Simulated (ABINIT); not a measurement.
Input and output of a self-consistent single point for MoS2 (R3m, 3 atoms in the cell) (ABINIT).

Method of the run: PBE, PAW (JTH v2.0 PBE PAW) (plane waves; ABINIT).

The change in words: lattice scaled by 0.98; ngkpt: 4 4 4 → 8 8 8. Reference geometry:
```
CELL_PARAMETERS angstrom
      1.60011     0.92382     6.51451
     -1.60011     0.92382     6.51451
      0.00000    -1.84765     6.51451
ATOMIC_POSITIONS crystal
  Mo 0.00234 0.00234 0.00234
  S  0.41294 0.41294 0.41294
  S  0.25330 0.25330 0.25330
```

Reference input (self-consistent single point, DFT, PBE, plane waves, PAW (JTH v2.0 PBE PAW)): pseudos = [Mo.GGA_PBE-JTH.xml, S.GGA_PBE-JTH.xml]; ecut = 21 Ha; pawecutdg = 42 Ha; ixc = 11; occopt = 3; tsmear = 0.01 eV; ngkpt = 4 4 4; nshiftk = 1; shiftk = 0 0 0; potentials = JTH v2.0 PBE PAW; nband = 18; kptopt = 1. This run's input differs from it in these lines:

```diff
@@ -3,7 +3,7 @@
 pseudos "Mo.GGA_PBE-JTH.xml, S.GGA_PBE-JTH.xml"
-acell 12.7962013823 12.7962013823 12.7962013823
+acell 12.5402778594 12.5402778594 12.5402778594
 rprim
-         0.2363022137    0.1364291467    0.9620542353
-        -0.2363022137    0.1364291467    0.9620542353
-         0.0000000000   -0.2728582934    0.9620542353
+         0.2363022399    0.1364292037    0.9620542208
+        -0.2363022399    0.1364292037    0.9620542208
+         0.0000000000   -0.2728582818    0.9620542386
 natom 3
@@ -13,5 +13,5 @@
 xcart
-         0.0000000000   -0.0000000000    0.0456927731
-         0.0000000000   -0.0000000000    8.0702466476
-         0.0000000000   -0.0000000000    4.9504347796
+        -0.0000000000    0.0000000019    0.0447789191
+        -0.0000000000    0.0000003440    7.9088419624
+        -0.0000000000    0.0000002110    4.8514262360
       Angstrom
@@ -24,3 +24,3 @@
 kptopt 1
-ngkpt 4 4 4
+ngkpt 8 8 8
 nshiftk 1
```

Output, abridged:

```
 wfconv:    18 bands initialized randomly with npw=  1688, for ikpt=    19
 wfconv:    18 bands initialized randomly with npw=  1704, for ikpt=    20
 wfconv:    18 bands initialized randomly with npw=   857, for ikpt=    21
 wfconv:    18 bands initialized randomly with npw=  1666, for ikpt=    22
 wfconv:    18 bands initialized randomly with npw=  1681, for ikpt=    23
   [... 23 lines left out ...]
 wfconv:    18 bands initialized randomly with npw=  1672, for ikpt=    47
 wfconv:    18 bands initialized randomly with npw=  1680, for ikpt=    48
 wfconv:    18 bands initialized randomly with npw=  1684, for ikpt=    49
 wfconv:    18 bands initialized randomly with npw=  1697, for ikpt=    50
_setup2: Arith. and geom. avg. npw (full set) are    1687.232    1687.211

--- !ERROR
src_file: m_paw_sphharm.F90
src_line: 3364
mpi_rank: 0
message: |
    Error during determination of symetries!
    Action: check your input file:
    unit cell vectors and/or atoms positions
    have to be given with a better precision.
...

 abinit_abort: decision taken to exit. Check above messages for more info
Abort(13) on node 0 (rank 0 in comm 0): application called MPI_Abort(MPI_COMM_WORLD, 13) - process 0

--- !ERROR
src_file: m_paw_sphharm.F90
src_line: 3364
mpi_rank: 0
message: |
    Error during determination of symetries!
    Action: check your input file:
    unit cell vectors and/or atoms positions
    have to be given with a better precision.
...
```

The program stopped before any SCF iteration. Its message points to the precision of the cell vectors and positions, which in this input no longer obey the threefold axis exactly, and not to the smaller lattice or the denser k-mesh as such.

The starting cell comes from a database of computed structures (which also holds hypothetical and non-ambient phases and stackings), without a prior relaxation at this level. Its lattice was rescaled by up to half a per cent. One atom was moved a little off its site on purpose. For this run, on top of that: lattice scaled by 0.98.
